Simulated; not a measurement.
H on the 1x1 (001) surface of tetragonal MoSi2 (cut with top plane Si), one in a 1x1 cell, energies for each (10.3 Å²). Energies are against ½ H2(g), without zero-point or thermal terms; each row is named by its start.

Host crystal: tetragonal MoSi2, a metal or without a clear band gap (PBE).

Method: PBE (plane waves to 420 eV, PAW).

Task: Which site binds most strongly?
A. over Mo at depth 1.2 Å
B. top Si
C. bridge Si-Si (span 3.2 Å)

Result: B, top Si. Adsorption energies: top Si -0.50 eV; over Mo at depth 1.2 Å 0.16 eV; bridge Si-Si (span 3.2 Å) 0.79 eV.
